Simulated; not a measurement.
Hf_Al+V_N in wurtzite AlN (start: the Al site; N 1.90 Å away; 96-site cell, 2×2×2 shifted sampling). Calculation: PBE, PAW (plane waves to 420 eV). Total energies of the localised charge states, counted from that of charge +2, and their image corrections (point charge with alignment); the host's valence-band maximum lies at 6.942 eV on the cells' energy zero and its gap is 4.03 eV.

```csv
charge,moment (μB),E − E(first) (eV),correction (eV)
+2,not spin-polarised,0.000,1.362
+1,1.0,9.831,0.470
0,2.0,19.738,0.003
−1,1.0,30.029,-0.056
```

Derive the transition levels above the valence-band maximum and say which of them are thermodynamic.

A level is the Fermi energy at which two charges have equal formation energy: ε(q/q′) = [E(q′) + corr(q′) − E(q) − corr(q)] / (q − q′) − E_VBM.
ε(+2/+1) = [(9.831 + 0.470) − (0.000 + 1.362)] / 1 − 6.942 = 2.00 eV
ε(+1/0) = [(19.738 + 0.003) − (9.831 + 0.470)] / 1 − 6.942 = 2.50 eV
ε(0/−1) = [(30.029 + -0.056) − (19.738 + 0.003)] / 1 − 6.942 = 3.29 eV
Thermodynamic levels at least 0.1 eV inside the gap: (+2/+1) at 2.00 eV; (+1/0) at 2.50 eV; (0/−1) at 3.29 eV. Corrections reach 1.36 eV, so the outer levels may be off by several tenths of an eV. Charges with a result: +2, +1, 0, −1. Others weren't obtained, and one of them could lie lower, also by skipping a charge. The geometries come from one start. Flagged in the runs: a host whose relaxation on this sampling wasn't shown to rest.
